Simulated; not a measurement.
Consider Pt in the fcc (Cu type) structure (space group Fm-3m, No. 225; a = 3.9721 Å; relaxed with 0.1 eV smearing). Axes: x, y, z lie along the cube axes.

Computed with PBE/PAW, no SOC.

Strains are applied to the cell and any free atomic positions relax.

One change was made to it. Results:

The shortest interatomic distance decreases by 0.008 Å (2.809 Å → 2.801 Å); the energy hardly moves.

### Question
Which of these changes matches the shifts?
A. tensor shear ε_xy = +0.29 %
B. tensor shear ε_xy = +1.71 %
C. tensor shear ε_xy = +1.43 %

### Answer
A, tensor shear ε_xy = +0.29 %. For comparison, the energy relative to the base in the other runs: tensor shear ε_xy = +1.71 % gives +4.2 meV/atom; tensor shear ε_xy = +1.43 % gives +2.9 meV/atom.

No phonon test of stability was made. The final runs are not spin-polarised.
